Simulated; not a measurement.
We look at the formation energy of NaC6 (Im-3m) from the elements. Reaction: Na (bcc) + 6 C (graphite) → NaC6 (Im-3m). Negative: the products are lower in energy. The value is per atom of the solid.

NaC6 (Im-3m), 7 atoms in the cell; this is a structure built by hand that this text hasn't matched to a measured one, k-point mesh 10×10×10 on the run's own vectors.
```xyz
7
Lattice="-2.2704 2.2704 2.2704 2.2704 -2.2704 2.2704 2.2704 2.2704 -2.2704" Properties=species:S:1:pos:R:3 pbc="T T T"
C      1.1352     0.0000     2.2704
C      2.2704     0.0000     1.1352
C      0.0000     1.1352     2.2704
C      0.0000     2.2704     1.1352
C      1.1352     2.2704     0.0000
C      2.2704     1.1352     0.0000
Na     0.0000     0.0000     0.0000
```

Na (bcc, Im-3m), 1 atom in the cell, k-point mesh 20×20×20 on the run's own vectors. Conventional cell: a = 4.0833 Å, b = 4.0833 Å, c = 4.0833 Å, α = 90.00°, β = 90.00°, γ = 90.00°.

C (graphite, P6₃/mmc), 4 atoms in the cell, k-point mesh 18×18×6 on the run's own vectors. Conventional cell: a = 2.4650 Å, b = 2.4650 Å, c = 6.7419 Å, α = 90.00°, β = 90.00°, γ = 120.00°.

Plane-wave PAW calculations with the program, its default PAW set, cutoff 420 eV, 500 eV for r2SCAN. The structures are at rest with PBE+D3(BJ); other levels are single points on them. Neutral cells; Fermi-Dirac smearing of at most 0.10 eV in the solids, energies taken to zero width. The lattices are those relaxed with PBE+D3(BJ), so at other levels the solids can be strained, which adds to the spread. A dispersion term (D3(BJ), or D4 for r2SCAN) was computed beside these levels and is taken off wherever the name lacks it. No zero-point or thermal terms. Cells are local rest points, mostly with their start's symmetry.

Task: What value does PBE+D3(BJ) give?

Result: 0.88 eV/atom, for Na (bcc) + 6 C (graphite) → NaC6 (Im-3m).

Task: List the value at the remaining levels and say how far they part.

Result: 
```csv
Method,value (eV/atom),less PBE+D3(BJ)
PBE,0.93,0.05
r2SCAN,0.94,0.06
```

The levels span 0.06 eV/atom, from PBE+D3(BJ) (0.88) to r2SCAN (0.94).
